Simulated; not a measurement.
# Worked energetics: Si(100)-2x1:H with two NH2

System: Si(100)-2x1:H with two NH2, 5 layers in a 7.7 x 15.3 Å surface cell, sampled on 2x1x1. Computed with PBE-D3(BJ) (plane waves to 420 eV, PAW). The slab states were run without spin polarisation. No Hubbard U. Static barriers from climbing-image NEB or a saddle search; ends from one prepared geometry each; cell and mesh not converged. The program's default check of the saddle order raised no doubt, which doesn't prove first order.

Consider this step: the surface fragment of DMZ exchanges a second ligand with a neighbouring N-H group, starting from the surface left by an earlier step (DMZ exchanges a ligand with a surface N-H group and alkane forms), after CH4 has left.

Total energies of the cell in eV (only differences have meaning):

```json
[
 {"state": "start", "energy (eV)": "-30223.154"},
 {"state": "top of the barrier", "energy (eV)": "-30221.720"},
 {"state": "end", "energy (eV)": "-30223.247"}
]
```

Task: Work out the barrier, the reaction energy, the back barrier, the rate at 773 K and the temperature at which it reaches one per second, for an assumed prefactor of 1e13 per second.

Result: Barrier = -30221.720 - (-30223.154) = 1.43 eV. Reaction energy = -30223.247 - (-30223.154) = -0.09 eV. Back barrier = -30221.720 - (-30223.247) = 1.53 eV.
With an assumed prefactor of 1e13 per second, the rate at 773 K (kT = 0.0666 eV) is 1e13 x exp(-1.43 / 0.0666) = about 10^3.7 per second, and it reaches one per second at T = 1.43 / (8.617e-5 x ln 1e13) = about 550 K. A hydrogen atom moves in this step, so zero-point energy and tunnelling, left out here, usually make it faster, above all at low temperature.

Here DMZ is dimethylzinc.
